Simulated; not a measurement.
Take TiC in the rock salt structure (space group Fm-3m, No. 225; a = 4.333 Å; relaxed with 0.1 eV smearing) as the base. Axes: x, y, z lie along the cube axes.

Computed with PBE, no spin-orbit coupling.

For the base:

```
Quantity                         Result
-----------------------------  --------
Band gap                           zero
Pressure                        0.0 GPa
Shortest interatomic distance  216.7 pm
```

One thing is altered: tensor shear ε_xy = +1.14 % (engineering shear γ = 0.0228); the atoms relax in the strained cell.

Problem. What does the calculation give for the energy relative to the base after the change?

Solution. The energy rises by 2.8 meV/atom.

Problem. Estimate the effect on the band gap.

Solution. The band gap stays zero.

Problem. What does the calculation give for the pressure after the change?

Solution. The pressure (mean of the normal stresses, compression positive) stays 0.0 GPa.

Problem. How does this affect the shortest interatomic distance?

Solution. The shortest interatomic distance is still 216.7 pm.

No phonon test of stability was made. All final runs are without spin polarisation.
